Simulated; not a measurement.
```yaml
crystal:
  lattice:
    - [4.46150, 0.00000, 0.00000]
    - [0.00000, 4.46150, 0.00000]
    - [0.00000, 0.00000, 4.46150]
  atoms:
    - { symbol: Cs, position: [0.00000, 0.00000, 0.00000] }
    - { symbol: Cd, position: [0.50000, 0.50000, 0.50000] }
    - { symbol: F, position: [0.00000, 0.50000, 0.50000] }
    - { symbol: F, position: [0.50000, 0.50000, 0.00000] }
    - { symbol: F, position: [0.50000, 0.00000, 0.50000] }
```

The cell was generated from a structure type, relaxed within its symmetry, and need not be the phase found at ambient conditions. The cell is fixed at its relaxed static size. Melting and transitions to other phases are not modelled.

Q: Estimate each atom's mean-square displacement (sum over three axes) at 600 K from path-integral sampling on the energy surface fitted in the stochastic self-consistent harmonic approximation in a 2×2×2 supercell, PBEsol functional, plane-wave PAW.

A: Cs1 0.068 Å², Cd2 0.038 Å², F3 0.097 Å², F4 0.097 Å², F5 0.097 Å². Waves longer than the supercell are missing, so the values are low for an infinite crystal. Over all wave vectors of the supercell the softest harmonic mode is 56 cm⁻¹ at q = (0.00, 0.00, 0.50); the softest of the Hessian is 58 cm⁻¹ at q = (0.00, 0.00, 0.50) at 300 K (error under 1; the run's verdict: stable), 59 cm⁻¹ at q = (0.00, 0.00, 0.50) at 600 K (error under 1; the run's verdict: stable).
